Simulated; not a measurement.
This concerns the energy of one form of C over another. The value is E(A) − E(B), in meV per atom.

A: C (stacked sheets of γ-graphyne, hexagons joined by C≡C links, P6₃/mmc), 24 atoms in the cell; this is a structure built by hand that this text hasn't matched to a measured one, k-point mesh 5×6×6 on the run's own vectors.
```
CELL_PARAMETERS angstrom
      0.00000     0.00000     6.71781
      6.87407     0.00000     0.00000
     -3.43704     5.95312     0.00000
ATOMIC_POSITIONS crystal
  C  0.75000 0.54013 0.66662
  C  0.75000 0.74454 0.66659
  C  0.75000 0.54013 0.87350
  C  0.75000 0.74454 0.07795
  C  0.75000 0.33338 0.87350
  C  0.75000 0.33341 0.07795
  C  0.75000 0.12650 0.66662
  C  0.75000 0.92205 0.66659
  C  0.75000 0.12650 0.45987
  C  0.75000 0.92205 0.25546
  C  0.75000 0.33338 0.45987
  C  0.75000 0.33341 0.25546
  C  0.25000 0.87350 0.33338
  C  0.25000 0.07795 0.33341
  C  0.25000 0.87350 0.54013
  C  0.25000 0.07795 0.74454
  C  0.25000 0.66662 0.54013
  C  0.25000 0.66659 0.74454
  C  0.25000 0.45987 0.33338
  C  0.25000 0.25546 0.33341
  C  0.25000 0.45987 0.12650
  C  0.25000 0.25546 0.92205
  C  0.25000 0.66662 0.12650
  C  0.25000 0.66659 0.92205
```

B: C (graphite, P6₃/mmc), 4 atoms in the cell, k-point mesh 18×18×6 on the run's own vectors.
```yaml
crystal:
  lattice:
    - [2.46499, 0.00000, 0.00000]
    - [-1.23250, 2.13474, 0.00000]
    - [0.00000, 0.00000, 6.74191]
  atoms:
    - { symbol: C, position: [0.00000, 0.00000, 0.25000] }
    - { symbol: C, position: [0.00000, 0.00000, 0.75000] }
    - { symbol: C, position: [0.33333, 0.66667, 0.25000] }
    - { symbol: C, position: [0.66667, 0.33333, 0.75000] }
```

Computed with an electronic-structure code (plane waves, PAW), the program's default PAW set, cutoff 420 eV, 500 eV for r2SCAN. The structures are at rest with PBE+D3(BJ); other levels are single points on them. Neutral cells; Fermi-Dirac smearing of at most 0.05 eV in the solids, energies taken to zero width. The lattices are those relaxed with PBE+D3(BJ), so at other levels the solids can be strained, which adds to the spread. Larger cells are relaxed from a start prepared with the learned potential CHGNet, on a coarser mesh till forces fall under 0.03 eV/Å, which some starts already meet. A dispersion term (D3(BJ), or D4 for r2SCAN) was computed beside these levels and is taken off wherever the name lacks it. Nuclei at rest; no vibrational terms. No structure search was made; lower ones may exist. No phonons were computed, so the higher form may be unstable once its symmetry is let go.

Q: Give the value at the level PBE.

A: 637 meV/atom for A less B, so C (graphite, P6₃/mmc) (B) lies lower.

Q: What do the other levels give, and how wide is the spread?

A: 
```
Level       value (meV/atom)  less PBE
----------  ----------------  --------
PBE+D3(BJ)               659        22
r2SCAN                   668        31
r2SCAN+D4                682        45
```

The levels span 45 meV/atom, from PBE (637) to r2SCAN+D4 (682).

The program is a first-principles code.
